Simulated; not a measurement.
## BN under a change: biaxial strain +1.84 %, plane normal [001], relaxed out of plane

Consider BN in the zinc blende structure (space group F-43m, No. 216; a = 3.606 Å). Axes: x, y, z lie along the cube axes.

It is then changed as follows: biaxial strain +1.84 %, plane normal [001], relaxed out of plane (Cartesian); in-plane vectors clamped, the third vector and the atoms free.

All numbers come from PBEsol/PAW, no spin-orbit coupling. Settings: 16×16×16 k-points, 0.05 eV Fermi–Dirac smearing.

The volume per atom grows by 0.17 Å³, from 5.86 Å³ to 6.03 Å³ and the space group goes from F-43m (No. 216) to I-4m2 (No. 119). The shortest interatomic distance rises by 0.015 Å (1.561 Å → 1.576 Å) and the energy increases by 11 meV/atom. The band gap falls by 0.49 eV to 3.81 eV and the gap character comes out as indirect, Γ → M. The smallest direct gap shrinks by 0.42 eV (8.81 eV → 8.39 eV) and the electron mass goes from 0.89 mₑ along k, 0.29 mₑ across (at X) to 0.86 mₑ along k, 0.30 mₑ across (at M). The hole mass comes out as 0.51 mₑ (at Γ) and the valence-band top at Γ (three highest levels, from the VBM) goes from 0.00, 0.00, 0.00 eV to 0.00, -0.25, -0.25 eV. The valley order (the lowest conduction-band minima on the path, energy above the VBM, named in the base's zone) becomes X along [001] 3.81 eV; X along [100] 4.26 eV (base: X along ⟨100⟩ 4.30 eV) and the out-of-plane strain is -0.85 %. The ratio −ε⊥/ε∥ amounts to 0.46 and the mean in-plane stress (compression positive) comes out as -15.3 GPa.

Cost of the whole job for the changed cell (relaxation, final SCF and bands): around 40 core-seconds (rough).

Masses are band curvatures over ±0.01 Å⁻¹ around the edge. Along k means along the line from Γ to the band edge. Whether these cells are dynamically stable was not tested. k-point labels follow each cell's own Brillouin zone.
